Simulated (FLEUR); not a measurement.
## Short convergence ladders for Eu (Im-3m, 1 atom in the cell)

```
CELL_PARAMETERS angstrom
     -2.27855     2.27855     2.27855
      2.27855    -2.27855     2.27855
      2.27855     2.27855    -2.27855
ATOMIC_POSITIONS crystal
  Eu 0.00000 0.00000 0.00000
```
Moments meant for the start (each program seeds them in its own way; μB, in the order of the atoms Eu): 7.0.

Base method: PBE, all-electron FLAPW (FLEUR), scalar-relativistic valence in FLEUR.

Base settings: Kmax = 3.8 1/bohr; GmaxXC = 13.3 1/bohr; xcFunctional = pbe; jspins = 2; l_soc = F; mode = hist; fermiSmearingEnergy = 0.00367493 Htr; mesh (inpgen div1-3) = 5 5 5; inpgen gamma flag = false; Gmax = 13.3 1/bohr.

Core times come from one kind of shared machine, to one figure; runs under 30 s give none. They also depend on the machine's load and the number of SCF steps, so the longer time of 6 6 6 against 9 9 9 does not mean that a coarser mesh costs more.

**The k-point mesh at a smearing width of 0.02 eV**

In this ladder: fermiSmearingEnergy = 0.00073499 Htr. Moved along: kpt_gamma.

Only quantities that move along the ladder and can be compared are tabulated.

```csv
kpt_div,free energy less the last step's (meV/atom),net moment (μB/atom),core time / last (rough)
5 5 5,-8.45,7.226,–
6 6 6,0.33,7.510,0.2
9 9 9,-1.83,7.300,0.1
14 14 14,-0.07,7.289,0.3
16 16 16,-0.62,7.310,0.4
24 24 24,0.00,7.293,1
```

Coarsest kpt_div that holds the net moment within 0.05 μB/atom of the last step, with all finer ones: 9 9 9, at about 0.1 of the last step's time; the step before is off by 0.22 μB/atom.

Coarsest kpt_div that holds the free energy within 2 meV/atom of the last step, with all finer ones: 6 6 6, at about 0.2 of the last step's time; the step before is off by 8.4 meV/atom.

**The width of Fermi-Dirac smearing**

In this ladder: kpt_div = 8 8 8; kpt_gamma = true.

Narrow widths need finer meshes than wide ones, so the last steps can hold mesh noise.

Only quantities that move along the ladder and can be compared are tabulated; pressure and forces are left out, as mesh noise rules them at narrow widths.

All runs keep a parallel order, but the widest smearing lowers the net moment strongly, so the energy steps between rows also hold this change of the moment.

| fermiSmearingEnergy | free energy less the last step's (meV/atom) | energy extrapolated to zero width less the last step's (meV/atom) | net moment (μB/atom) |
|---|---|---|---|
| 0.0367493 Htr | -4021.86 | 548.12 | 5.060 |
| 0.0183747 Htr | -947.72 | -44.77 | 7.163 |
| 0.0110248 Htr | -325.90 | 1.51 | 7.358 |
| 0.00367493 Htr | 0.00 | 0.00 | 7.362 |

Widest fermiSmearingEnergy that holds the energy extrapolated to zero width within 2 meV/atom: not settled: the last two steps still differ by 1.5 meV/atom, over half the tolerance, so the ladder does not show it.

Widest fermiSmearingEnergy that holds the free energy within 5 meV/atom: not settled: the last two steps still differ by 330 meV/atom, over half the tolerance, so the ladder does not show it.

Widest fermiSmearingEnergy that holds the net moment within 0.02 μB/atom of the last step, with all finer ones: 0.0110248 Htr; the step before is off by 0.20 μB/atom. This is agreement with the last step only, not convergence: the 24 24 24 mesh at 0.02 eV gives 7.293 μB/atom against 7.362 here, through the narrower width, the finer mesh or both.

On the base run: the starting cell has typed, rounded lattice constants, without a prior relaxation at this level. Its lattice was rescaled by up to half a per cent. With one magnetic atom in the cell only a parallel order is possible. With U or open f shells several self-consistent states can exist. The f electrons are in the valence without U or exact exchange, which can misplace them near the Fermi level. Spin-orbit terms, which matter for f shells, are left out. Values depend on the basis (sphere radii, cutoffs, local orbitals), which need not be converged.

Left out of this page: 2 runs of the series outside the window shown, repeating another row's setting, or not comparable; 1 run of the series failed or unconverged.
